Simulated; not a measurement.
Consider the energy of one form of GaAs over another. The value is E(A) − E(B), in meV per atom.

A: GaAs (wurtzite, P6₃mc), 4 atoms in the cell; this is a structure built by hand that this text hasn't matched to a measured one, k-point mesh 12×12×6 on the run's own vectors.
```
CELL_PARAMETERS angstrom
      4.04992     0.00000     0.00000
     -2.02496     3.50734     0.00000
      0.00000     0.00000     6.67467
ATOMIC_POSITIONS crystal
  Ga 0.33333 0.66667 0.00045
  As 0.33333 0.66667 0.37455
  Ga 0.66667 0.33333 0.50045
  As 0.66667 0.33333 0.87455
```

B: GaAs (P6₃mc), 8 atoms in the cell; this is a structure built by hand that this text hasn't matched to a measured one, k-point mesh 12×12×4 on the run's own vectors.
```xyz
8
Lattice="4.0556 0.0000 0.0000 -2.0278 3.5123 0.0000 0.0000 0.0000 13.3096" Properties=species:S:1:pos:R:3 pbc="T T T"
Ga     2.0278     1.1708    -0.0020
As     2.0278     1.1708     2.4995
Ga     0.0000     0.0000     3.3322
As     0.0000     0.0000     5.8163
Ga     0.0000     2.3415     6.6528
As     0.0000     2.3415     9.1543
Ga     0.0000     0.0000     9.9870
As     0.0000     0.0000    12.4710
```

Computed with an electronic-structure code (plane waves, PAW), the program's default PAW set, cutoff 420 eV, 500 eV for r2SCAN. The structures are at rest with PBE; other levels are single points on them. HSE06 runs on coarser k-point meshes, mended by the PBE difference between the two meshes. Neutral cells; Fermi-Dirac smearing of at most 0.05 eV in the solids, energies taken to zero width. The lattices are those relaxed with PBE, so at other levels the solids can be strained, which adds to the spread. A dispersion term (D3(BJ), or D4 for r2SCAN) was computed beside these levels and is taken off wherever the name lacks it. Nuclei at rest; no vibrational terms. Cells are local rest points, mostly with their start's symmetry.

Task: What value does r2SCAN give?

Result: 6 meV/atom for A less B, so GaAs (P6₃mc) (B) lies lower.

Task: How does the value move with the functional?

Result: 
```json
[
 {"Level": "PBE", "value (meV/atom)": "6", "less r2SCAN": "0"},
 {"Level": "HSE06", "value (meV/atom)": "5", "less r2SCAN": "-1"}
]
```

The levels shown span only 1 meV/atom, too little to tell them apart.

The program is a first-principles code.
